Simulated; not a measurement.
Consider the energy of one form of Au over another. The value is E(A) − E(B), in meV per atom.

A: Au (diamond, Fd-3m), 2 atoms in the cell; this is a structure built by hand that this text hasn't matched to a measured one, k-point mesh 18×18×18 on the run's own vectors.
```xyz
2
Lattice="0.0000 3.0807 3.0807 3.0807 0.0000 3.0807 3.0807 3.0807 0.0000" Properties=species:S:1:pos:R:3 pbc="T T T"
Au     3.0807     3.0807     3.0807
Au     4.6211     4.6211     4.6211
```

B: Au (fcc, Fm-3m), 1 atom in the cell, k-point mesh 26×26×26 on the run's own vectors.
```
CELL_PARAMETERS angstrom
      0.00000     2.07896     2.07896
      2.07896     0.00000     2.07896
      2.07896     2.07896     0.00000
ATOMIC_POSITIONS crystal
  Au 0.00000 0.00000 0.00000
```

Computed with an electronic-structure code (plane waves, PAW), its PAW set soft_1, cutoff 500 eV. The structures are at rest with PBE; other levels are single points on them. Neutral cells; Fermi-Dirac smearing of at most 0.10 eV in the solids, energies taken to zero width. The lattices are those relaxed with PBE, so at other levels the solids can be strained. A dispersion term (D3(BJ), or D4 for r2SCAN) was computed beside these levels and is taken off wherever the name lacks it. Space groups of crystals are read within 0.01 Å. Static lattices, no vibrational contributions. Spin-orbit coupling is left out. No phonons were computed, so the higher form may be unstable once its symmetry is let go.

Problem. Predict the value from r2SCAN.

Solution. 802 meV/atom for A less B, so Au (fcc, Fm-3m) (B) lies lower.

The program is a code for electronic structure.
